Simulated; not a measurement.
## A computed series for PbTe: response to strain

Start from PbTe in the rock salt structure (space group Fm-3m, No. 225; a = 6.569 Å). Axes: x, y, z lie along the cube axes.

Strains are applied to the cell and any free atomic positions relax; under biaxial strain the out-of-plane vector relaxes too.

The values are results of PBE/PAW, without spin-orbit coupling, not measurements.

| biaxial strain, plane normal [111], relaxed out of plane (%) | out-of-plane strain (%) |
|---|---|
| -2.5 | 2.54 |
| -2.08 | ? |
| -1.67 | 1.69 |
| -1.25 | 1.26 |
| -0.83 | 0.83 |
| -0.42 | 0.40 |
| 0 | 0.00 |

Q: Fit ε⊥ = −νε + γε² (strains in %) to the rows shown and predict the withheld row.

A: Least squares on the printed values gives ν = 0.99 (the biaxial Poisson response) and γ = 0.011 (largest residual 0.02 %); this predicts 2.11 %, and the run gives 2.09 %, 0.02 lower.

No phonon test of stability was made.
